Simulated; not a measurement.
Take Ru in the hcp (Mg type) structure (space group P6_3/mmc, No. 194; a = 2.676 Å, c = 4.224 Å; relaxed with 0.1 eV smearing) as the base. Axes: x lies along a and z along c of the hexagonal cell.

Method: DFT with LDA, PAW potentials and a 420 eV plane-wave cutoff, spin-orbit coupling left out.

Strains are applied to the cell and any free atomic positions relax; under biaxial strain the out-of-plane vector relaxes too.

One change was made to it. Results:

| quantity | base | after |
|---|---|---|
| pressure (mean of the normal stresses, compression positive) | 0.0 GPa | -2.5 GPa |
| volume per atom | 13.09 Å³ | 13.19 Å³ |

### Question
Which change produced these results?
A) biaxial strain −0.50 %, plane normal [001], relaxed out of plane
B) biaxial strain +1.00 %, plane normal [001], relaxed out of plane
C) biaxial strain +0.50 %, plane normal [001], relaxed out of plane
D) biaxial strain −1.50 %, plane normal [001], relaxed out of plane

### Answer
C, biaxial strain +0.50 %, plane normal [001], relaxed out of plane. For comparison, the pressure in the other runs: biaxial strain −0.50 %, plane normal [001], relaxed out of plane gives 2.6 GPa; biaxial strain +1.00 %, plane normal [001], relaxed out of plane gives -4.8 GPa; biaxial strain −1.50 %, plane normal [001], relaxed out of plane gives 8.3 GPa.

No phonon test of stability was made. The final runs are not spin-polarised.
